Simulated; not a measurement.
```yaml
crystal:
  lattice:
    - [4.38166, 0.00000, 0.00000]
    - [0.00000, 6.19481, 0.00000]
    - [0.00000, 0.00000, 35.13451]
  atoms:
    - { symbol: Cd, position: [0.00000, 0.00032, 0.00001] }
    - { symbol: Se, position: [0.50000, 0.24916, 0.00012] }
    - { symbol: Cd, position: [0.50000, 0.49955, 0.06237] }
    - { symbol: Se, position: [0.00000, 0.74938, 0.06229] }
    - { symbol: Cd, position: [0.00000, 0.99920, 0.12467] }
    - { symbol: Se, position: [0.50000, 0.24920, 0.12471] }
    - { symbol: Cd, position: [0.50000, 0.49925, 0.18705] }
    - { symbol: Se, position: [0.00000, 0.74926, 0.18704] }
    - { symbol: Cd, position: [0.00000, 0.99935, 0.24939] }
    - { symbol: Se, position: [0.50000, 0.24932, 0.24941] }
    - { symbol: Cd, position: [0.50000, 0.49941, 0.31175] }
    - { symbol: Se, position: [0.00000, 0.74939, 0.31175] }
    - { symbol: Cd, position: [0.00000, 0.99944, 0.37410] }
    - { symbol: Se, position: [0.50000, 0.24942, 0.37411] }
    - { symbol: Cd, position: [0.50000, 0.49944, 0.43646] }
    - { symbol: Se, position: [0.00000, 0.74942, 0.43645] }
    - { symbol: Cd, position: [0.00000, 0.99941, 0.49881] }
    - { symbol: Se, position: [0.50000, 0.24939, 0.49881] }
    - { symbol: Cd, position: [0.50000, 0.49935, 0.56117] }
    - { symbol: Se, position: [0.00000, 0.74932, 0.56115] }
    - { symbol: Cd, position: [0.00000, 0.99925, 0.62351] }
    - { symbol: Se, position: [0.50000, 0.24926, 0.62352] }
    - { symbol: Cd, position: [0.50000, 0.49920, 0.68588] }
    - { symbol: Se, position: [0.00000, 0.74920, 0.68585] }
    - { symbol: Cd, position: [0.00000, 0.99955, 0.74819] }
    - { symbol: Se, position: [0.50000, 0.24938, 0.74827] }
    - { symbol: Cd, position: [0.50000, 0.50032, 0.81055] }
    - { symbol: Se, position: [0.00000, 0.74916, 0.81044] }
    - { symbol: Hg, position: [0.00000, 0.00229, 0.87327] }
    - { symbol: Se, position: [0.50000, 0.25604, 0.87357] }
    - { symbol: Hg, position: [0.50000, 0.50229, 0.93729] }
    - { symbol: Se, position: [0.00000, 0.75604, 0.93699] }
```

Calculation: PBE (plane waves to 420 eV, PAW). Scalar-relativistic, without spin–orbit coupling; with elements this heavy it can move edges by tenths of an eV. Its k-point mesh 7×5×1, Fermi–Dirac width 0.01 eV.

Question: This cell holds two materials in layers. Name them, and give its gap.

Answer: A (110) superlattice of 14 layers of CdSe and 2 of HgSe (both in the zinc blende type), in-plane lattice that of CdSe; the cell holds Cd14Se16Hg2 (CdSe held in this type, which need not be the stable form).
The strain of bulk HgSe held on this lattice, in plane and along the normal comes out as -1.02 and -1.05 %, then +0.99 % and the PBE gap of the superlattice over the mesh and listed points off it is 0.11 eV.
